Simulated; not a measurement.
# GaNi3 in the Cu3Au type structure (space group Pm-3m, No. 221; run as a weak ferromagnet)

```xyz
4
Lattice="3.5294 0.0000 0.0000 0.0000 3.5294 0.0000 0.0000 0.0000 3.5294" Properties=species:S:1:pos:R:3 pbc="T T T"
Ga     0.0000     0.0000     0.0000
Ni     1.7647     0.0000     1.7647
Ni     0.0000     1.7647     1.7647
Ni     1.7647     1.7647     0.0000
```

Calculations: unnamed code, PBEsol, PAW, cutoff 420 eV, no spin-orbit coupling. Γ-centred 13×13×13 mesh, Fermi–Dirac width 0.05 eV.

The volume per atom comes out as 10.99 Å³ and the density comes out as 9.28 g/cm³. The band gap comes out as zero. The magnetic state comes out as weakly ferromagnetic, with 0.74 μB per cell. The total energy is -5289.848 eV/atom (σ→0; compares only within this code and set-up).

The real material is a paramagnet close to ferromagnetism: semilocal functionals miss the spin fluctuations that suppress its moment. Other magnetic orders were not tried. No phonon test of stability was made.
